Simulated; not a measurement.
# Step by step: energy of one form of Si(CN2)2 over another

We look at the energy of one form of Si(CN2)2 over another. The value is E(A) − E(B), in meV per atom.

A: Si(CN2)2 (Imma), 14 atoms in the cell; this is a structure built by hand that this text hasn't matched to a measured one; metallic (partly filled levels) with PBE.
```xyz
14
Lattice="-2.3947 -2.8110 3.9456 -2.3947 2.8110 3.9456 -4.7894 0.0000 0.0000" Properties=species:S:1:pos:R:3 pbc="T T T"
C     -3.5920     1.4055     1.9728
C     -5.9867     1.4055     1.9728
Si     0.0000     0.0000     0.0000
Si    -7.1841     0.0000     3.9456
C     -4.7894    -1.4055     3.1992
C     -4.7894     1.4055     4.6921
N     -5.9683     1.4055     4.1741
N     -3.6104     1.4055     4.1741
N     -2.3947     0.3481     2.0984
N     -4.7894    -0.3481     6.0440
N     -3.6104    -1.4055     3.7172
N     -5.9683    -1.4055     3.7172
N     -7.1841    -0.3481     5.7929
N     -4.7894     0.3481     1.8472
```

B: Si(CN2)2 (spinel, Fd-3m), 14 atoms in the cell; this is a structure built by hand that this text hasn't matched to a measured one.
```yaml
crystal:
  lattice:
    - [0.00000, 3.62759, 3.62759]
    - [3.62759, 0.00000, 3.62759]
    - [3.62759, 3.62759, 0.00000]
  atoms:
    - { symbol: C, position: [0.12500, 0.12500, 0.12500] }
    - { symbol: C, position: [0.12500, 0.62500, 0.12500] }
    - { symbol: C, position: [0.12500, 0.12500, 0.62500] }
    - { symbol: C, position: [0.62500, 0.12500, 0.12500] }
    - { symbol: Si, position: [0.75000, 0.75000, 0.75000] }
    - { symbol: Si, position: [0.50000, 0.50000, 0.50000] }
    - { symbol: N, position: [0.36130, 0.36130, 0.36130] }
    - { symbol: N, position: [0.36130, 0.91611, 0.36130] }
    - { symbol: N, position: [0.36130, 0.36130, 0.91611] }
    - { symbol: N, position: [0.91611, 0.36130, 0.36130] }
    - { symbol: N, position: [0.88870, 0.88870, 0.88870] }
    - { symbol: N, position: [0.88870, 0.33389, 0.88870] }
    - { symbol: N, position: [0.88870, 0.88870, 0.33389] }
    - { symbol: N, position: [0.33389, 0.88870, 0.88870] }
```

The program with PAW potentials; structures come from PBE relaxations, nuclei static, no net charge. The program runs with its PAW set soft_1. A dispersion term (D3(BJ), or D4 for r2SCAN) was computed beside these levels and is taken off wherever the name lacks it. Space groups of crystals are read within 0.01 Å. No phonons were computed, so the higher form may be unstable once its symmetry is let go.

Total energies of the cells in eV, at zero smearing width. They compare only within one column; the weights balance every element.

```csv
cell,atoms,weight,PBE
A: Si(CN2)2 (Imma),14,+1,-5335.48690
B: Si(CN2)2 (spinel),14,−1,-5329.12954
```

PBE: (-5335.48690) − (-5329.12954) = -6.357 eV; dividing by 14 atoms gives -454 meV/atom.

What follows from the PBE value: Against the thermal energy at 300 K, k_BT = 25.9 meV, the difference of 454.1 meV per atom is 18 k_BT. To turn the order at 1000 K, where k_BT = 86.2 meV, the higher one would need 5.3 k_B per atom more entropy.
